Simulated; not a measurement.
Effective masses and thermopower of AlP (F-43m)

Consider the following.

```yaml
crystal:
  lattice:
    - [0.00000, 2.73522, 2.73522]
    - [2.73522, 0.00000, 2.73522]
    - [2.73522, 2.73522, 0.00000]
  atoms:
    - { symbol: Al, position: [0.00000, 0.00000, 0.00000] }
    - { symbol: P, position: [0.25000, 0.25000, 0.25000] }
```

These are r2SCAN with spin-orbit coupling, rigid bands (plane waves, PAW) values and carry that method's errors. Cell: cell and atoms relaxed with PBEsol.

```
Item                                                                                                                                                           Value
---------------------------------------------------------------------------------------------------------------------------------------  ---------------------------
band gap                                                                                                                                                     1.90 eV
electron conductivity mass (300 K, dilute)                                                                                                                   0.34 mₑ
hole conductivity mass (300 K, dilute)                                                                                                                       0.69 mₑ
effective density of states N_c (300 K)                                                                                                                  1.7e19 cm⁻³
effective density of states N_v (300 K)                                                                                                                  5.7e19 cm⁻³
density-of-states mass, electrons                                                                                                                            0.78 mₑ
density-of-states mass, holes                                                                                                                                1.74 mₑ
Seebeck coefficient, n-type 1e19 cm⁻³, 300 K                                                                                                               -263 μV/K
best n-type power factor at 300 K for τ = 10 fs (best axis; densities from 1e16 to 1e21 cm⁻³ tried, whether or not they can be reached)  7.8 μW/(cm·K²) at 1e20 cm⁻³
Seebeck coefficient, p-type 1e19 cm⁻³, 300 K                                                                                                                397 μV/K
best p-type power factor at 300 K for τ = 10 fs (best axis; densities from 1e16 to 1e21 cm⁻³ tried, whether or not they can be reached)   22 μW/(cm·K²) at 3e20 cm⁻³
```

Rigid bands; masses and Seebeck coefficients take one relaxation time τ for all states and one kind of carrier; polarons and phonon drag are left out. Geometry: cell and atoms relaxed with PBEsol.
